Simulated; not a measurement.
Ti2Al(C,N): Al4Ti8C3N

A 16-atom cell of Ti2Al(C,N) started in the 211 MAX phase structure, site fractions C 0.750, N 0.250, short-range order +0.11 in the first shell of the mixed sites (0 is random, a negative value favours unlike neighbours), space group P2/m at the end, an ordered arrangement that its symmetry holds.

The mixing enthalpy is taken against the end members in the 211 MAX phase type (which need not be the stable form of AlTi2C and AlTi2N), relaxed in the same cell and mesh.

Calculation: PBE (plane waves to 420 eV, PAW). No spin–orbit coupling; the runs are not spin-polarised. Its k-point mesh 10×6×3, Fermi–Dirac width 0.05 eV.

The volume per atom is 13.80 Å³ and the Al–Ti bonds comes out as 2.878 Å on average, from 2.870 to 2.888 (24). The C–Ti bonds is 2.105 Å on average, from 2.102 to 2.106 (18), the N–Ti bonds is 2.091 Å on average, from 2.091 to 2.091 (6) and the mixing enthalpy per site of the mixed sublattice is -25 meV. The departure of the mean lattice parameter from Vegard's line is under 0.15 %, inside the noise of the relaxations.

```yaml
crystal:
  lattice:
    - [3.05366, 0.00000, 0.00000]
    - [0.00000, 5.28791, -0.00051]
    - [0.00000, -0.00133, 13.67504]
  atoms:
    - { symbol: Ti, position: [0.00000, 0.33347, 0.08421] }
    - { symbol: Ti, position: [0.50000, 0.83335, 0.08404] }
    - { symbol: Ti, position: [0.50000, 0.16665, 0.91596] }
    - { symbol: Ti, position: [0.00000, 0.66653, 0.91579] }
    - { symbol: Ti, position: [0.50000, 0.16498, 0.58268] }
    - { symbol: Ti, position: [0.00000, 0.66876, 0.58348] }
    - { symbol: Ti, position: [0.00000, 0.33124, 0.41652] }
    - { symbol: Ti, position: [0.50000, 0.83502, 0.41732] }
    - { symbol: Al, position: [0.00000, 0.33262, 0.74867] }
    - { symbol: Al, position: [0.50000, 0.83414, 0.74934] }
    - { symbol: Al, position: [0.50000, 0.16586, 0.25066] }
    - { symbol: Al, position: [0.00000, 0.66738, 0.25133] }
    - { symbol: C, position: [0.00000, 0.00000, 0.00000] }
    - { symbol: C, position: [0.50000, 0.50000, 0.00000] }
    - { symbol: N, position: [0.00000, 0.00000, 0.50000] }
    - { symbol: C, position: [0.50000, 0.50000, 0.50000] }
```
